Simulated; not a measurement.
Start of a relaxation of (CdO)6/(ZnS)6 wurtzite (0001) superlattice on ZnS (CdO and ZnS held in this type, which need not be the stable form):

```yaml
crystal:
  lattice:
    - [3.84492, 0.00000, 0.00000]
    - [-1.92246, 3.32980, 0.00000]
    - [0.00000, 0.00000, 35.79442]
  atoms:
    - { symbol: Cd, position: [0.33333, 0.66667, 0.00000] }
    - { symbol: O, position: [0.33333, 0.66667, 0.05911] }
    - { symbol: Cd, position: [0.66667, 0.33333, 0.07861] }
    - { symbol: O, position: [0.66667, 0.33333, 0.13772] }
    - { symbol: Cd, position: [0.33333, 0.66667, 0.15721] }
    - { symbol: O, position: [0.33333, 0.66667, 0.21632] }
    - { symbol: Cd, position: [0.66667, 0.33333, 0.23582] }
    - { symbol: O, position: [0.66667, 0.33333, 0.29493] }
    - { symbol: Cd, position: [0.33333, 0.66667, 0.31442] }
    - { symbol: O, position: [0.33333, 0.66667, 0.37354] }
    - { symbol: Cd, position: [0.66667, 0.33333, 0.39303] }
    - { symbol: O, position: [0.66667, 0.33333, 0.45214] }
    - { symbol: Zn, position: [0.33333, 0.66667, 0.47281] }
    - { symbol: S, position: [0.33333, 0.66667, 0.53903] }
    - { symbol: Zn, position: [0.66667, 0.33333, 0.56087] }
    - { symbol: S, position: [0.66667, 0.33333, 0.62709] }
    - { symbol: Zn, position: [0.33333, 0.66667, 0.64893] }
    - { symbol: S, position: [0.33333, 0.66667, 0.71515] }
    - { symbol: Zn, position: [0.66667, 0.33333, 0.73699] }
    - { symbol: S, position: [0.66667, 0.33333, 0.80321] }
    - { symbol: Zn, position: [0.33333, 0.66667, 0.82505] }
    - { symbol: S, position: [0.33333, 0.66667, 0.89127] }
    - { symbol: Zn, position: [0.66667, 0.33333, 0.91311] }
    - { symbol: S, position: [0.66667, 0.33333, 0.97933] }
```

The numbers are results of PBE (plane waves to 420 eV, PAW), not measurements. No spin–orbit coupling. Its k-point mesh 9×9×1, Fermi–Dirac width 0.01 eV.

Held fixed: cell quantities a, b, angles; free forces relaxed under 0.02 eV/Å.

Question: What does it relax into, and how much energy is released?

Answer: The energy falls by 0.922 eV, and the end has space group P3m1, which the start had and the run cannot lower.

```yaml
crystal:
  lattice:
    - [3.84492, 0.00000, 0.00000]
    - [-1.92246, 3.32980, 0.00000]
    - [0.00000, 0.00000, 35.39262]
  atoms:
    - { symbol: Cd, position: [0.33333, 0.66667, 0.00733] }
    - { symbol: O, position: [0.33333, 0.66667, 0.07026] }
    - { symbol: Cd, position: [0.66667, 0.33333, 0.08536] }
    - { symbol: O, position: [0.66667, 0.33333, 0.14811] }
    - { symbol: Cd, position: [0.33333, 0.66667, 0.16231] }
    - { symbol: O, position: [0.33333, 0.66667, 0.22519] }
    - { symbol: Cd, position: [0.66667, 0.33333, 0.23909] }
    - { symbol: O, position: [0.66667, 0.33333, 0.30205] }
    - { symbol: Cd, position: [0.33333, 0.66667, 0.31578] }
    - { symbol: O, position: [0.33333, 0.66667, 0.37879] }
    - { symbol: Cd, position: [0.66667, 0.33333, 0.39199] }
    - { symbol: O, position: [0.66667, 0.33333, 0.45468] }
    - { symbol: Zn, position: [0.33333, 0.66667, 0.46481] }
    - { symbol: S, position: [0.33333, 0.66667, 0.53180] }
    - { symbol: Zn, position: [0.66667, 0.33333, 0.55277] }
    - { symbol: S, position: [0.66667, 0.33333, 0.62036] }
    - { symbol: Zn, position: [0.33333, 0.66667, 0.64217] }
    - { symbol: S, position: [0.33333, 0.66667, 0.70947] }
    - { symbol: Zn, position: [0.66667, 0.33333, 0.73128] }
    - { symbol: S, position: [0.66667, 0.33333, 0.79855] }
    - { symbol: Zn, position: [0.33333, 0.66667, 0.82041] }
    - { symbol: S, position: [0.33333, 0.66667, 0.88764] }
    - { symbol: Zn, position: [0.66667, 0.33333, 0.90934] }
    - { symbol: S, position: [0.66667, 0.33333, 0.97616] }
```
